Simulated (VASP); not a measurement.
## KTaO3: energy against volume

KTaO3 (cubic perovskite, Pm-3m, 12.425 Å³/atom and stress up to 0.28 GPa in the relaxed cell, cube axes along x, y and z) under an equal strain ε along all three axes. LDA in VASP (plane waves, PAW), 600 eV, 8×8×8 Γ-centred mesh, Gaussian smearing 0.05 eV; ions are relaxed, or left where forces stay under 0.02 eV/Å, within the symmetry of each cell.

Here V stands for volume and E for E less E0.

| volume (Å³/atom) | E less E0 (meV/atom) | pressure (GPa) |
|---|---|---|
| 11.340 | ? | ? |
| 11.694 | 32.98 | 14.79 |
| 11.874 | 18.29 | 10.62 |
| 12.056 | 8.06 | 6.73 |
| 12.240 | 2.04 | 3.10 |
| 12.425 | 0.00 | -0.28 |
| 12.612 | 1.79 | -3.43 |
| 12.801 | 7.17 | -6.35 |
| 12.993 | 15.97 | -9.07 |
| 13.185 | 28.02 | -11.58 |

Taking the third-order Birch-Murnaghan form, a cubic in V^(-2/3) for E over the 9 complete rows: With u = V^(-2/3) - 0.187, the rows have u = 0.007100, 0.005133, 0.003194, 0.001284, -0.000590, -0.002437, -0.004258, -0.006063, -0.007824. Least squares gives E = 0.234 + 695.04·u + 547274·u² + 606125·u³. Residuals (row less fit): 0.006, -0.013, 0.003, 0.010, -0.014, 0.008, 0.020, -0.033, 0.013; standard error 0.021 (degrees of freedom: 5). Its minimum lies at u = -0.000636, so V0 = (0.186364)^(-3/2) = 12.43. There d²E/du² = 1092000 and d³E/du³ = 3637000, so B0 = (4/9) × 12.43^(-7/3) × 1092000 × 0.160218 = 217 GPa (the last factor turns the table's units into GPa).

### Question
Estimate the missing E (V = 11.340); what did the run itself give?

### Answer
u = 0.011118, so E = 0.234 + 695.04 × 0.011118 + 547274 × 0.011118² + 606125 × 0.011118³ = 76.443 meV/atom. The calculation gives 76.56 meV/atom, 0.117 meV/atom above the prediction (0.2 % of the range of E in the table). The row lies outside the fitted rows, so this is an extrapolation. From the scatter of the fitted rows alone, a prediction at this place has a standard error of 0.101 meV/atom, so the miss is 1.2 times that.

The primitive cell can neither tilt nor turn polar against its symmetry, as such crystals can under strain. Other structures, which can take over under pressure, weren't tried. The same form fitted to the pressure column gives B0' = 4.5. Rows are the converged runs of the series near zero and its far end; series whose fitted rows scatter by over a few per cent of the range, as at a crossing or softening among them, aren't shown in this form.
